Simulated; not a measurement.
## GaN under a change: isotropic strain −1.50 %

Base system: GaN in the zinc blende structure (space group F-43m, No. 216; a = 4.549 Å).

Modification: an isotropic linear strain of −1.50 %, atoms relaxed at fixed cell.

Computed with plane-wave PAW DFT at the PBE level (unnamed code 420 eV), spin-orbit coupling left out. Settings: 12×12×12 k-points, 0.05 eV Fermi–Dirac smearing.

| quantity | base | changed | shift |
|---|---|---|---|
| volume per atom | 11.76 Å³ | 11.24 Å³ | -0.52 Å³ |
| space group | F-43m (No. 216) | F-43m (No. 216) | – |
| shortest interatomic distance | 1.970 Å | 1.940 Å | -0.030 Å |
| energy relative to the base (free energy F) | 0 meV/atom | +14 meV/atom | +14 meV/atom |
| pressure | 0.00 GPa | 8.63 GPa | +8.622 GPa |
| band gap (direct, at Γ, in both cells) | 1.54 eV | 1.83 eV | +0.29 eV |

Final structure:

```xyz
2
Lattice="0.0000 2.2401 2.2401 2.2401 0.0000 2.2401 2.2401 2.2401 0.0000" Properties=species:S:1:pos:R:3 pbc="T T T"
Ga     0.0000     0.0000     0.0000
N      1.1201     1.1201     1.1201
```

Gaps are read on the SCF mesh and a high-symmetry path. Stability against distortions was not tested. This is not the structure that GaN has at room temperature and ambient pressure.
